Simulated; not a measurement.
The starting structures come from a database of crystals and need not be the phases stable at ambient conditions.

```yaml
crystal:
  lattice:
    - [3.33360, 0.00000, 0.00000]
    - [0.00000, 5.55640, 0.00000]
    - [0.00000, 0.00000, 6.50500]
  atoms:
    - { symbol: Hf, position: [0.75000, 0.75132, 0.10787] }
    - { symbol: Hf, position: [0.25000, 0.24868, 0.89213] }
    - { symbol: Hf, position: [0.25000, 0.74868, 0.60787] }
    - { symbol: Hf, position: [0.75000, 0.25132, 0.39213] }
    - { symbol: O, position: [0.25000, 0.97921, 0.34145] }
    - { symbol: O, position: [0.75000, 0.02079, 0.65855] }
    - { symbol: O, position: [0.75000, 0.52079, 0.84145] }
    - { symbol: O, position: [0.25000, 0.47921, 0.15855] }
    - { symbol: O, position: [0.25000, 0.86050, 0.92340] }
    - { symbol: O, position: [0.75000, 0.13950, 0.07660] }
    - { symbol: O, position: [0.75000, 0.63950, 0.42340] }
    - { symbol: O, position: [0.25000, 0.36050, 0.57660] }
```

Space group of this cell: Pnma. The cell is taken as given; by r2SCAN its mean pressure is -3.4 GPa.

Method: r2SCAN (plane waves, PAW).

The current runs along the normal of the first two printed vectors; no spin-orbit coupling. Scaled by the factor s: the length along the current (ions clamped). Meshes 10×6×6 and 10×6 across the current in all rows.

```csv
s,mean pressure (GPa),band gap (eV)
0.97,6.2,4.07
1.00,-3.4,3.97
1.03,-11.2,?
```

Q: Take the slope of the band gap against ln s from the two given rows, extrapolate to s = 1.03, and say what the run there gives.

A: Slope = (4.07 − 3.97) / ln 0.97 = -3.28 eV. The line gives 3.97 + (-3.28) × ln 1.03 = 3.87 eV. The run gives 3.88 eV, which is on the line within the rounding of the printed gaps.
